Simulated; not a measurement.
**HgSe: response to strain**

Consider HgSe in the zinc blende structure (space group F-43m, No. 216; a = 6.260 Å). Axes: x, y, z lie along the cube axes.

Strains are applied to the cell and any free atomic positions relax; under biaxial strain the out-of-plane vector relaxes too; under stress the whole cell relaxes.

The values are results of PBE, no spin-orbit coupling, not measurements.

Notes on the quantities. energy relative to the base: free energy F; pressure: mean of the normal stresses, compression positive.

```tsv
change	space group	energy relative to the base	pressure
base	F-43m (No. 216)	0 meV/atom	0.0 GPa
biaxial strain −0.98 %, plane normal [001], relaxed out of plane	I-4m2 (No. 119)	+0.7 meV/atom	0.2 GPa
biaxial strain +1.85 %, plane normal [001], relaxed out of plane	I-4m2 (No. 119)	+2.3 meV/atom	-0.4 GPa
biaxial strain −1.02 %, plane normal [111], relaxed out of plane	R3m (No. 160)	+1.5 meV/atom	0.5 GPa
isotropic strain −1.18 %	F-43m (No. 216)	+5.4 meV/atom	1.7 GPa
uniaxial strain ε_yy = +0.85 %	I-4m2 (No. 119)	+0.4 meV/atom	-0.4 GPa
tensor shear ε_xz = −0.91 %	Imm2 (No. 44)	+0.7 meV/atom	0.0 GPa
uniaxial stress, 5 GPa tension along x	I-4m2 (No. 119)	+68 meV/atom	–
uniaxial stress, 1 GPa tension along x	I-4m2 (No. 119)	+3.9 meV/atom	–
tensor shear ε_xz = +0.93 %	Imm2 (No. 44)	+0.7 meV/atom	0.0 GPa
```

Stability under load was not tested beyond the relaxation. All final runs are without spin polarisation. Under uniaxial stress, 5 GPa tension along x the cell changed shape so far that it is another structure.
